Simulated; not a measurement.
Consider TiB2 (space group P6/mmm, No. 191; a = 3.0173 Å, c = 3.1849 Å). Axes: x lies along a and z along c of the hexagonal cell.

Computed with PBEsol (PAW; 420 eV plane waves; no spin-orbit coupling), earlier PAW set.

Before the change:

| Item | Result |
|---|---|
| Pressure | 0.0 GPa |
| Shortest interatomic distance | 1.742 Å |
| Band gap | zero |

The change: compressive biaxial strain of 4.21 % in the plane normal to [001], as in epitaxy on a mismatched substrate; the out-of-plane cell vector and the atoms relax.

What happens to the pressure, shortest interatomic distance and band gap?

The pressure (mean of the normal stresses, compression positive) goes from zero to 23.0 GPa; the shortest interatomic distance shrinks by 0.073 Å (1.742 Å → 1.669 Å); the band gap is still zero.

The mesh was chosen for an insulator and is coarse for the gapless case. Without a gap, meshes like the base's 13×13×10 leave anisotropic stresses uncertain by several tenths of a GPa, and small strain energies with them. Stability against distortions was not tested. All final runs are without spin polarisation.
